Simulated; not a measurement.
Several settings converged on LaBPd3 (P4mm, 5 atoms in the cell)

```
LaBPd3
1.0
    4.39533     0.00000     0.00000
    0.00000     4.39533     0.00000
    0.00000     0.00000     4.39533
La B Pd
1 1 3
Direct
  0.00000   0.00000   0.01138
  0.50000   0.50000   0.50000
  0.00000   0.50000   0.50000
  0.50000   0.00000   0.50000
  0.50000   0.50000   0.00000
```

Base method: PBEsol, default PAW files made with PBE (plane waves).

Base settings: basis.ecutwfc = 30.9 Ry; kpoints.mp_grid.grid = 8 8 8; hamiltonian.xc = pbesol; hamiltonian.pseudopotentials = {kind: paw} (the program's default PAW files); scf.occupations.method = fermi_dirac; scf.occupations.width = 0.0073 Ry.

The count of work is k-points × plane waves × bands × iterations; it is no time. Core times come from one kind of shared machine, to one figure; runs under 30 s give none.

**The k-point mesh at a smearing width of 0.02 eV**

In this ladder: scf.occupations.width = 0.0015 Ry.

Only quantities that move along the ladder and can be compared are tabulated.

| kpoints.mp_grid.grid | free energy less the last step's (meV/atom) | pressure (GPa) | largest difference of a force vector from the last step's (eV/Å) | count of work / last | core time / last (rough) |
|---|---|---|---|---|---|
| 3 3 3 | -8.07 | -3.46 | 0.015 | 0.015 | – |
| 4 4 4 | 4.71 | -4.42 | 0.011 | 0.038 | – |
| 5 5 5 | 0.51 | -4.24 | 0.004 | 0.033 | – |
| 6 6 6 | 0.24 | -4.32 | 0.002 | 0.073 | – |
| 7 7 7 | 0.22 | -4.41 | 0.003 | 0.073 | – |
| 8 8 8 | -0.55 | -4.29 | 0.001 | 0.14 | – |
| 10 10 10 | -0.30 | -4.32 | 0.001 | 0.23 | 0.2 |
| 15 15 15 | -0.10 | -4.30 | 0.000 | 0.52 | 0.6 |
| 18 18 18 | 0.00 | -4.30 | 0.000 | 1.0 | 1 |

Coarsest kpoints.mp_grid.grid that holds the pressure within 0.2 GPa of the last step, with all finer ones: 4 4 4, at 0.038 of the last step's count of work; the step before is off by 0.84 GPa.

Coarsest kpoints.mp_grid.grid that holds the forces within 0.005 eV/Å of the last step, with all finer ones: 5 5 5, at 0.033 of the last step's count of work; the step before is off by 0.011 eV/Å.

Coarsest kpoints.mp_grid.grid that holds the free energy within 1 meV/atom of the last step, with all finer ones: 5 5 5, at 0.033 of the last step's count of work; the step before is off by 4.7 meV/atom.

**The width of Fermi-Dirac smearing**

In this ladder: kpoints.mp_grid.grid = 13 13 13.

Narrow widths need finer meshes than wide ones, so the last steps can hold mesh noise.

Only quantities that move along the ladder and can be compared are tabulated; pressure and forces are left out, as mesh noise rules them at narrow widths.

| scf.occupations.width | free energy less the last step's (meV/atom) | energy extrapolated to zero width less the last step's (meV/atom) |
|---|---|---|
| 0.0735 Ry | -1016.00 | 85.03 |
| 0.0367 Ry | -237.14 | -10.64 |
| 0.022 Ry | -92.50 | -13.51 |
| 0.0147 Ry | -44.50 | -6.21 |
| 0.0073 Ry | -9.85 | -0.59 |
| 0.0037 Ry | 0.00 | 0.00 |

Widest scf.occupations.width that holds the free energy within 5 meV/atom: not settled: the last two steps still differ by 9.8 meV/atom, over half the tolerance, so the ladder does not show it.

Widest scf.occupations.width that holds the energy extrapolated to zero width within 2 meV/atom of the last step, with all finer ones: 0.0073 Ry; the step before is off by 6.2 meV/atom.

The extrapolation to zero width removes most of the smearing's effect on the energy.

**The width of cold smearing**

In this ladder: kpoints.mp_grid.grid = 13 13 13; scf.occupations.method = cold.

Narrow widths need finer meshes than wide ones, so the last steps can hold mesh noise.

Only quantities that move along the ladder and can be compared are tabulated; pressure and forces are left out, as mesh noise rules them at narrow widths.

```tsv
scf.occupations.width	free energy less the last step's (meV/atom)
0.0735 Ry	-40.21
0.0367 Ry	-8.43
0.022 Ry	-0.57
0.0147 Ry	0.42
0.0073 Ry	0.04
0.0037 Ry	0.00
```

Widest scf.occupations.width that holds the free energy within 1 meV/atom of the last step, with all finer ones: 0.022 Ry; the step before is off by 8.4 meV/atom.

On the base run: the starting cell comes from a database of computed structures (which also holds hypothetical and non-ambient phases and stackings), without a prior relaxation at this level. Its lattice was rescaled by up to half a per cent. One atom was moved a little off its site on purpose. Spin polarisation is off. In the base run, with a pressure of about -4 GPa the cell is away from its equilibrium volume at this level. The program's pressure includes its estimate of the finite-basis (Pulay) stress.

Left out of this page: 4 runs of the series outside the window shown, repeating another row's setting, or not comparable.

Keys are those of the program.
